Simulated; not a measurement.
Reference: TlBr (Fm-3m), PBEsol with spin-orbit coupling, rigid bands (plane waves, PAW); axes and stresses refer to this cell.

```xyz
2
Lattice="0.0000 3.2800 3.2800 3.2800 0.0000 3.2800 3.2800 3.2800 0.0000" Properties=species:S:1:pos:R:3 pbc="T T T"
Tl     0.0000     0.0000     0.0000
Br     3.2800     3.2800     3.2800
```

* **Seebeck coefficient, n-type 1e19 cm⁻³**: -259 μV/K
* **band gap**: 1.60 eV
* **Seebeck coefficient, p-type 1e19 cm⁻³**: 282 μV/K

### Question
Change: uniaxial stress along [111] of -1 GPa (compression positive). What happens to Seebeck coefficient, n-type 1e19 cm⁻³, band gap, Seebeck coefficient, p-type 1e19 cm⁻³?

### Answer
Seebeck coefficient, n-type 1e19 cm⁻³ drops in size to -241 μV/K; band gap drops to 1.27 eV; Seebeck coefficient, p-type 1e19 cm⁻³ shrinks to 176 μV/K.

### Question
Change: uniaxial stress zz = 2 GPa (compression positive). What happens to Seebeck coefficient, n-type 1e19 cm⁻³, band gap, Seebeck coefficient, p-type 1e19 cm⁻³?

### Answer
Seebeck coefficient, n-type 1e19 cm⁻³ moves little, to -254 μV/K; band gap shrinks to 1.48 eV; Seebeck coefficient, p-type 1e19 cm⁻³ moves little, to 275 μV/K.

Seebeck coefficients are for the stated density at 300 K, with one relaxation time for all states and whether or not that doping can be reached. Stresses and pressures are the targets of the relaxation.  The structure type is held under load, also where the real crystal would transform.

TlBr (Fm-3m) is not the form stable at room temperature and pressure; it is a metastable, high-pressure, high- or low-temperature or hypothetical form.
